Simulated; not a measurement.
The reference is KF in the rock salt structure (space group Fm-3m, No. 225; a = 5.421 Å). Axes: x, y, z lie along the cube axes.

Level of theory: PBE, spin-orbit coupling left out.

Strains are applied to the cell and any free atomic positions relax; under biaxial strain the out-of-plane vector relaxes too.

One change was made to it. Results:

The band gap rises by 0.02 eV to 5.98 eV; the valence-band top at Γ (three highest levels, from the VBM) becomes 0.00, 0.00, -0.01 eV (base: 0.00, 0.00, 0.00 eV); the shortest interatomic distance shrinks by 0.004 Å, from 2.710 Å to 2.706 Å; the gap character stays direct at Γ.

What was done to the base?
A. biaxial strain +0.83 %, plane normal [111], relaxed out of plane
B. biaxial strain +2.08 %, plane normal [111], relaxed out of plane
C. biaxial strain −1.25 %, plane normal [111], relaxed out of plane
D. biaxial strain −0.42 %, plane normal [111], relaxed out of plane
E. biaxial strain +0.42 %, plane normal [111], relaxed out of plane

D, biaxial strain −0.42 %, plane normal [111], relaxed out of plane. For comparison, the band gap in the other runs: biaxial strain +0.83 %, plane normal [111], relaxed out of plane gives 5.90 eV; biaxial strain +0.42 %, plane normal [111], relaxed out of plane gives 5.93 eV; biaxial strain −1.25 %, plane normal [111], relaxed out of plane gives 6.03 eV; biaxial strain +2.08 %, plane normal [111], relaxed out of plane gives 5.81 eV.

Stability against distortions was not tested. Labels are those of the standard path for the cell's own space group.
